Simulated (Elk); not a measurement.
Elk run on Sr₃SbN (Pm-3m, 5 atoms in the cell): self-consistent single point.

Method: PBEsol, all-electron FP-LAPW, Elk's shipped species files, LAPW+lo basis in Elk.

The change in words: lattice scaled by 0.98. Reference geometry:
```
Sr3SbN
1.0
    5.19497     0.00000     0.00000
    0.00000     5.19497     0.00000
    0.00000     0.00000     5.19497
Sr Sb N
3 1 1
Direct
  0.00000   0.50000   0.50000
  0.50000   0.00000   0.50000
  0.50000   0.50000   0.00000
  0.00000   0.00000   0.00000
  0.50000   0.50000   0.50000
```

Reference input (self-consistent single point, DFT, PBEsol, all-electron FP-LAPW, Elk's shipped species files, LAPW+lo basis): xctype = 22; rgkmax = 7.5; stype = 3; swidth = 0.000734986 Ha; ngridk = 5 5 5; gmaxvr = 16 1/bohr; nxoapwlo = 1. This run's input differs from it in these lines:

```diff
@@ -25,5 +25,5 @@
 avec
-    5.1949700000    0.0000000000    0.0000000000
-    0.0000000000    5.1949700000    0.0000000000
-    0.0000000000    0.0000000000    5.1949700000
+    5.0910710000    0.0000000000    0.0000000000
+    0.0000000000    5.0910710000    0.0000000000
+    0.0000000000    0.0000000000    5.0910710000
```

Output, abridged:

```
│ Self-consistent loop started │
│ Loop number : 1 │
 total energy                :     -16081.5699569
│ Loop number : 2 │
 total energy                :     -16081.5826494
RMS change in Kohn-Sham potential (target) :    1.115932031     (  0.1000000000E-05)
Absolute change in total energy (target)   :   0.1269252892E-01 (  0.1000000000E-03)
│ Loop number : 3 │
 total energy                :     -16081.5201279
RMS change in Kohn-Sham potential (target) :    1.110671498     (  0.1000000000E-05)
Absolute change in total energy (target)   :   0.5934834669E-01 (  0.1000000000E-03)
│ Loop number : 4 │
   [... lines left out ...]
Absolute change in total energy (target)   :   0.3311016026E-03 (  0.1000000000E-03)
│ Loop number : 17 │
 total energy                :     -16069.5451374
RMS change in Kohn-Sham potential (target) :   0.2192409799E-05 (  0.1000000000E-05)
Absolute change in total energy (target)   :   0.7097555681E-04 (  0.1000000000E-03)
│ Loop number : 18 │
 total energy                :     -16069.5451025
RMS change in Kohn-Sham potential (target) :   0.7357863225E-06 (  0.1000000000E-05)
Absolute change in total energy (target)   :   0.1717963642E-04 (  0.1000000000E-03)
Convergence targets achieved

│ Loop number : 19 │

Energies :
 Fermi                       :     0.234876629851
 total energy                :     -16069.5450941

Density of states at Fermi energy :    5.431937244
 (states/Hartree/unit cell)

Estimated indirect band gap :   0.4209989923E-02
 from k-point      1 to k-point      1
Estimated direct band gap   :   0.4209989923E-02
 at k-point      1

Charges :
 core                        :    122.0000000
 valence                     :    50.00000000
 interstitial                :    8.352741484
 muffin-tins (core leakage)
  species :    1 (Sr)
   atom    1                 :    36.06813822     (  0.2924048740E-04)
   atom    2                 :    36.06813822     (  0.2924048740E-04)
   atom    3                 :    36.06813822     (  0.2924048740E-04)
  species :    2 (Sb)
   atom    1                 :    49.07945201     (  0.7955612783E-03)
  species :    3 (N)
   atom    1                 :    6.363391845     (  0.1890728183E-06)
 total in muffin-tins        :    163.6472585
 total calculated charge     :    172.0096724
 total charge                :    172.0000000
 error                       :   0.9672380656E-02

│ Self-consistent loop stopped │
```

The run converged in 19 iterations. The count includes the last loop, which Elk runs after its targets are met. Against the reference run the free energy drops by 4.3 meV/atom and the gap on the mesh goes from 0.233 to 0.115 eV.

The starting cell comes from a database of computed structures (which also holds hypothetical and non-ambient phases and stackings), without a prior relaxation at this level. For this run, on top of that: lattice scaled by 0.98. Spin-orbit coupling is off. Values depend on the basis (sphere radii, cutoffs, local orbitals), which need not be converged.
